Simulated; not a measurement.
Band offset of GaAs/ZnSe (110) on GaAs by the potential line-up, from a (110) superlattice of 5 layers of GaAs and 9 of ZnSe (both in the zinc blende type), in-plane lattice that of GaAs; the cell holds Ga5As5Zn9Se9; the substrate's cell, relaxed on its own mesh, departs from cubic by 0.1 %. Offsets are the edge of ZnSe less that of GaAs.

Methods: PBE (plane waves to 420 eV, PAW); r2SCAN (plane waves to 500 eV, PAW); HSE06 (plane waves to 420 eV, PAW). Geometries and values that name no level are of the first. Scalar-relativistic, without spin–orbit coupling; PBE gaps are too small against experiment. Its k-point mesh 8×6×1, Fermi–Dirac width 0.01 eV. HSE06 ran on meshes of its own (5×4×5); its edges and gaps are taken over the mesh and over extra points off it, mostly where PBE has its edges.

| quantity (eV) | GaAs | ZnSe |
|---|---|---|
| valence edge over the bulk's mean potential (HSE06) | 1.198 | 0.721 |
| conduction edge over the same (HSE06) | 2.193 | 2.955 |

In the superlattice the mean electrostatic potential energy in ZnSe lies -0.507 eV against that in GaAs (PBE).

Q: Work out the offsets.

A: Valence: 0.721 − (1.198) + (-0.507) = -0.98 eV. Conduction: 2.955 − (2.193) + (-0.507) = +0.26 eV.
